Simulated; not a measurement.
Effective masses and thermopower of InP under load (space group Imm2)

Data:

```
CELL_PARAMETERS angstrom
     -0.03110     2.92324     2.98577
      2.92324    -0.03110     2.98577
      2.89214     2.89214     0.00000
ATOMIC_POSITIONS crystal
  In 0.99824 0.99824 0.00176
  P  0.25176 0.25176 0.24824
```

All values below come from r2SCAN with spin-orbit coupling, rigid bands (plane waves, PAW). Condition of this run: uniaxial stress along [110] of 2 GPa (compression positive) (the target of the relaxation). Cell: cell and atoms relaxed with r2SCAN, then loaded as said.

- band gap: 0.96 eV
- electron conductivity mass (300 K, dilute): 0.086 (x), 0.086 (y), 0.090 (z) mₑ
- hole conductivity mass (300 K, dilute): 0.27 (x), 0.27 (y), 0.53 (z) mₑ (along the cubic axes; x and y are equal by symmetry, but the xy plane is far from isotropic: holes are much lighter along the load axis [110] than across it in that plane)
- effective density of states N_c (300 K): 6.0e17 cm⁻³
- effective density of states N_v (300 K): 9.7e18 cm⁻³
- density-of-states mass, electrons: 0.083 mₑ
- density-of-states mass, holes: 0.53 mₑ
- Seebeck coefficient, n-type 1e19 cm⁻³, 300 K: -58 μV/K
- Seebeck coefficient, p-type 1e19 cm⁻³, 300 K: 241 μV/K
- best p-type power factor at 300 K for τ = 10 fs (best axis; densities from 1e16 to 1e21 cm⁻³ tried, whether or not they can be reached): 11.6 μW/(cm·K²) at 3e20 cm⁻³

Rigid bands; masses and Seebeck coefficients take one relaxation time τ for all states and one kind of carrier; polarons and phonon drag are left out.
